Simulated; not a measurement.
RbCl (Pm-3m), PBEsol, rigid bands run with an electronic-structure code: band gap 4.94 eV, N_c = 5.44e18 cm⁻³ and N_v = 3.47e20 cm⁻³ at 300 K, conductivity masses of 0.365 mₑ (electrons) and 1.74 mₑ (holes). Take k_BT = 0.02585 eV.

Problem. A film of it is 5 nm thick. Estimate the confinement energies in an infinite well.

Solution. ħ²π²/(2m t²) = 0.376 eV·nm²/(m/mₑ × t²) gives 41.2 meV for electrons and 8.64 meV for holes, so the gap would widen to about 4.99 eV. Finite barriers and nonparabolic bands lower this, and with several valleys or bands the heaviest mass along the normal sets the lowest level, not this average.

Problem. Find the intrinsic carrier density and the intrinsic Fermi level.

Solution. n_i = √(N_c N_v) exp(−E_g/2k_BT) = 4.34e19 × exp(−95.54) = 1.4e-22 cm⁻³. The level lies (k_BT/2) ln(N_v/N_c) = 54 meV from mid-gap (positive towards the conduction band). Each 0.1 eV added to the gap lowers n_i by a factor of 6.9.

Problem. What thermal injection velocity √(2k_BT/πm) limits a ballistic channel?

Solution. 8.91e6 cm/s for electrons and 4.08e6 cm/s for holes, a ratio of √(m_h/m_e) = 2.18, for dilute carriers.

Rigid, parabolic bands with the computed gap; masses take one relaxation time for all states. Spin-orbit coupling is left out; where it splits the top of the valence band, N_v and the p-type Seebeck coefficient come out somewhat high without it.

Computed structure with no diffraction record at hand here (it may be known, metastable or hypothetical): RbCl (Pm-3m).
